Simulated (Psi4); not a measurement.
Psi4 1.11, TPSS/def2-svp: Si(F)(OAc)(OMe)2 (CO[Si](F)(OC)OC(C)=O), 19 atoms. The geometry is a generated start, not checked to be a minimum at this level.

```
Item                                  Value
--------------------------  ---------------
task                                 energy
method                                 tpss
basis                              def2-svp
memory                                 3 GB
maxiter                                 100
keys of the molecule block      symmetry c1
scf_type                       df (default)
e_convergence               1e-06 (default)
d_convergence               1e-06 (default)
dft_radial_points              75 (default)
dft_spherical_points          302 (default)
basis functions                         189
grid points                          402855
```

```xyz
19

C     -2.8583    -1.5103    -0.2549
O     -1.4745    -1.3514    -0.0626
Si    -0.6726    -0.0366     0.3628
F     -1.0464     0.4352     1.8609
O     -0.9987     1.1553    -0.6535
C     -0.5119     2.4799    -0.7459
O      0.8411    -0.6294     0.5469
C      2.0214    -0.1802     0.1220
C      3.1448    -1.0768     0.5573
O      2.1503     0.8284    -0.5164
H     -3.2166    -0.8318    -1.0293
H     -3.0274    -2.5422    -0.5606
H     -3.3950    -1.3075     0.6725
H      0.5745     2.4717    -0.8352
H     -0.9574     2.9214    -1.6362
H     -0.8034     3.0486     0.1370
H      4.0465    -0.8429    -0.0013
H      3.3247    -0.9146     1.6195
H      2.8590    -2.1166     0.4171
```

With the defaults (diis = true, scf_initial_accelerator = adiis, damping_percentage = 0, guess = auto, which took SAD, diis_start = 1, level_shift = 0, level_shift_cutoff = 0.01, diis_max_vecs = 10) it converges in 11 SCF iterations. One run each on 2 threads, with these changes:
- guess = sap
- diis_start = 4
- scf_initial_accelerator = ediis
- diis = false, scf_initial_accelerator = none, damping_percentage = 60
- guess = modhuckel
- diis_max_vecs = 6
- level_shift = 0.5, level_shift_cutoff = 0.001
- guess = gwh
- guess = core

**Question.** Name the settings that don't reach the solution of the defaults.

**Answer.** No convergence: diis = false, scf_initial_accelerator = none, damping_percentage = 60 (the run ends without SCF convergence in 100 iterations). The rest reach the solution of the defaults.

```json
[
 {"setting": "level_shift = 0.5, level_shift_cutoff = 0.001", "SCF iterations": "9", "end": "same solution"},
 {"setting": "the defaults", "SCF iterations": "11", "end": "same solution"},
 {"setting": "guess = sap", "SCF iterations": "11", "end": "same solution"},
 {"setting": "scf_initial_accelerator = ediis", "SCF iterations": "11", "end": "same solution"},
 {"setting": "diis_max_vecs = 6", "SCF iterations": "11", "end": "same solution"},
 {"setting": "guess = modhuckel", "SCF iterations": "12", "end": "same solution"},
 {"setting": "guess = core", "SCF iterations": "16", "end": "same solution"},
 {"setting": "guess = gwh", "SCF iterations": "17", "end": "same solution"},
 {"setting": "diis_start = 4", "SCF iterations": "19", "end": "same solution"},
 {"setting": "diis = false, scf_initial_accelerator = none, damping_percentage = 60", "SCF iterations": "100", "end": "no convergence"}
]
```
